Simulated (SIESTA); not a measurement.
Several settings converged on GaSe (R3m, 4 atoms in the cell)

```
CELL_PARAMETERS angstrom
      1.89653     1.09496     8.74822
     -1.89653     1.09496     8.74822
      0.00000    -2.18992     8.74822
ATOMIC_POSITIONS crystal
  Ga 0.95510 0.95510 0.95510
  Ga 0.04646 0.04646 0.04646
  Se 0.24233 0.24233 0.24233
  Se 0.42403 0.42403 0.42403
```

Base method: GGA PBEsol, numerical atomic orbitals DZP, PseudoDojo PBEsol standard norm-conserving potentials (rewritten from UPF to PSML) (SIESTA).

Base settings: XC.functional = GGA; XC.authors = PBEsol; potentials = PseudoDojo PBEsol standard; PAO.BasisSize = DZP; PAO.EnergyShift = 0.01 Ry; MeshCutoff = 400 Ry; kgrid.MonkhorstPack = 3 3 3; OccupationFunction = FD; ElectronicTemperature = 10 K; MaxSCFIterations = 150.

Core times come from one kind of shared machine, to one figure; runs under 30 s give none.

**Shifted k-point meshes**

Shifted meshes do not hold Γ, so a gap read on them misses any band edge there.

Only quantities that move along the ladder and can be compared are tabulated.

| kgrid.MonkhorstPack | free energy less the last step's (meV/atom) | pressure (GPa) | largest difference of a force vector from the last step's (eV/Å) | gap on the mesh (eV) |
|---|---|---|---|---|
| 2 2 2 shifted by 0.5 0.5 0.5 | 466.72 | 3.79 | 0.111 | 2.085 |
| 4 4 4 shifted by 0.5 0.5 0.5 | 31.27 | 0.11 | 0.015 | 1.602 |
| 6 6 6 shifted by 0.5 0.5 0.5 | 1.95 | -0.23 | 0.002 | 1.480 |
| 7 7 7 shifted by 0.5 0.5 0.5 | 0.00 | -0.26 | 0.000 | 1.363 |

Coarsest kgrid.MonkhorstPack that holds the forces within 0.005 eV/Å of the last step, with all finer ones: 6 6 6 shifted by 0.5 0.5 0.5; the step before is off by 0.015 eV/Å.

Coarsest kgrid.MonkhorstPack that holds the pressure within 0.2 GPa of the last step, with all finer ones: 6 6 6 shifted by 0.5 0.5 0.5; the step before is off by 0.36 GPa.

Coarsest kgrid.MonkhorstPack that holds the free energy within 5 meV/atom of the last step, with all finer ones: 6 6 6 shifted by 0.5 0.5 0.5; the step before is off by 31 meV/atom.

**The SCF threshold**

In this ladder: SCF.DM.Tolerance = default; SCF.DM.Converge = false; SCF.H.Converge = false; SCF.FreeE.Converge = true.

The mesh stays at the base's, so the ladder's end is converged at best in this setting alone.

Only quantities that move along the ladder and can be compared are tabulated; the gap is left out on so coarse a mesh.

```csv
SCF.FreeE.Tolerance,free energy less the last step's (meV/atom),pressure (GPa),largest difference of a force vector from the last step's (eV/Å),core time / last (rough)
1.0E-01 eV,13.52,0.46,0.088,0.3
1.0E-03 eV,0.05,0.97,0.014,0.2
1.0E-05 eV,0.00,0.97,0.001,0.5
1.0E-12 eV,0.00,0.97,0.000,1
```

Coarsest SCF.FreeE.Tolerance that holds the forces within 0.005 eV/Å of the last step, with all finer ones: 1.0E-05 eV; the step before is off by 0.014 eV/Å.

Coarsest SCF.FreeE.Tolerance that holds the pressure within 0.05 GPa of the last step, with all finer ones: 1.0E-03 eV, at about 0.2 of the last step's time; the step before is off by 0.51 GPa.

Coarsest SCF.FreeE.Tolerance that holds the free energy within 0.5 meV/atom of the last step, with all finer ones: 1.0E-03 eV, at about 0.2 of the last step's time; the step before is off by 14 meV/atom.

On the base run: the starting cell comes from a database of computed structures (which also holds hypothetical and non-ambient phases and stackings), without a prior relaxation at this level. Its lattice was rescaled by up to half a per cent. One atom was moved a little off its site on purpose. Values carry the incompleteness of an atom-centred basis. Another mesh or the band path of this cell gives a smaller gap, so this value is not converged in the mesh.
